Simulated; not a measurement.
Results of r²SCAN+rVV10 (plane waves, PAW) for AlCl3 (C2/m, No. 12).

Settings: plane-wave cutoff 560 eV, 8×8×6 k mesh (along the axes of the cell as run), Fermi–Dirac smearing 0.01 eV, scalar-relativistic PAW data made under PBE.

Shape and atoms are relaxed at each volume.

Pressure at four volumes; x = ln(V/22.052 Å³). One pressure is withheld.

| V (Å³/atom) | x | P (GPa) |
|---|---|---|
| 21.170 | -0.0408 | 0.989 |
| 22.052 | 0.0000 | 0.000 |
| 22.493 | 0.0198 | -0.350 |
| 22.934 | 0.0392 | ? |

Q: Pass a parabola P(x) through the three rows shown, estimate the bulk modulus and its pressure derivative near zero pressure, and predict the withheld pressure.

A: Slopes between the rows: (0.000 − (0.989))/(0.0000 − (-0.0408)) = -24.24 and (-0.350 − (0.000))/(0.0198 − (0.0000)) = -17.68 GPa. Their difference over the span 0.0606 is c = 6.56/0.0606 = 108.3 GPa, so P(x) = 0.989 + (-24.24)(x − (-0.0408)) + 108.3 (x − (-0.0408))(x − (0.0000)). At the middle row B = −dP/dx = −[-24.24 + 108.3 × 0.0408] = 19.8 GPa, and B′ = dB/dP = 2c/B = 10.9. At x = 0.0392 the parabola gives -0.611 GPa; the run gives -0.617 GPa. The Birch–Murnaghan fit to the energies at all volumes has B0 = 19.7 GPa and B′ = 10.8.

Note: the bulk modulus comes from volumes at which shape and atoms were relaxed.
